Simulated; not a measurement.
Consider a 32-atom cell of (Ru,Mo) started in the hexagonal close-packed structure, site fractions Ru 0.750, Mo 0.250, short-range order 0.00 among the nearest mixed sites of the first mixed sublattice (0 is random, a negative value favours unlike neighbours), space group P1 at the end. Its start:

```yaml
crystal:
  lattice:
    - [1.41685, -7.12516, -4.41767]
    - [-1.39514, 7.15258, -4.45610]
    - [6.82656, 2.32880, 4.41210]
  atoms:
    - { symbol: Ru, position: [0.54513, 0.38021, 0.16724] }
    - { symbol: Ru, position: [0.30167, 0.49882, 0.04300] }
    - { symbol: Mo, position: [0.80116, 0.99084, 0.04224] }
    - { symbol: Ru, position: [0.30093, 0.00306, 0.54222] }
    - { symbol: Ru, position: [0.54568, 0.63252, 0.42571] }
    - { symbol: Ru, position: [0.04633, 0.13274, 0.42795] }
    - { symbol: Ru, position: [0.28895, 0.74436, 0.28982] }
    - { symbol: Ru, position: [0.80199, 0.25051, 0.28329] }
    - { symbol: Mo, position: [0.06636, 0.89517, 0.19382] }
    - { symbol: Mo, position: [0.52225, 0.11299, 0.92514] }
    - { symbol: Ru, position: [0.28743, 0.24327, 0.78594] }
    - { symbol: Ru, position: [0.54977, 0.88472, 0.67408] }
    - { symbol: Ru, position: [0.02733, 0.37198, 0.66941] }
    - { symbol: Ru, position: [0.78721, 0.49091, 0.53965] }
    - { symbol: Mo, position: [0.05378, 0.63584, 0.90818] }
    - { symbol: Ru, position: [0.78581, 0.74238, 0.79032] }
    - { symbol: Ru, position: [0.47156, 0.12599, 0.32736] }
    - { symbol: Ru, position: [0.20822, 0.25544, 0.21222] }
    - { symbol: Ru, position: [0.71485, 0.75929, 0.21471] }
    - { symbol: Ru, position: [0.20496, 0.75171, 0.70170] }
    - { symbol: Ru, position: [0.45483, 0.36674, 0.57475] }
    - { symbol: Ru, position: [0.95640, 0.86476, 0.57728] }
    - { symbol: Ru, position: [0.21021, 0.50356, 0.46143] }
    - { symbol: Mo, position: [0.70549, 0.00179, 0.45834] }
    - { symbol: Ru, position: [0.95279, 0.61900, 0.32456] }
    - { symbol: Ru, position: [0.45668, 0.87113, 0.08230] }
    - { symbol: Ru, position: [0.19753, 0.00239, 0.96040] }
    - { symbol: Mo, position: [0.43266, 0.60857, 0.81580] }
    - { symbol: Ru, position: [0.95440, 0.12152, 0.82840] }
    - { symbol: Ru, position: [0.70384, 0.25464, 0.72146] }
    - { symbol: Mo, position: [0.97055, 0.37812, 0.07653] }
    - { symbol: Mo, position: [0.69326, 0.50506, 0.95477] }
```

These are PBE (plane waves to 420 eV, PAW) values and carry that method's errors. Scalar-relativistic, without spin–orbit coupling; the runs are not spin-polarised. Its k-point mesh 5×5×5, Fermi–Dirac width 0.05 eV.

Predict the alloy's volume and bond lengths.


| Item | Result |
|---|---|
| volume per atom | 14.27 Å³ |
| Ru–Ru bonds (within 1.22 times the sum of covalent radii) | 2.716 Å on average, from 2.658 to 2.812 (108) |
| Mo–Ru bonds (within 1.22 times the sum of covalent radii) | 2.725 Å on average, from 2.618 to 2.840 (72) |
| Mo–Mo bonds (within 1.22 times the sum of covalent radii) | 2.747 Å at the shortest; this cutoff also takes in second neighbours, up to 3.753 Å, which are not bonds, so no average is given |
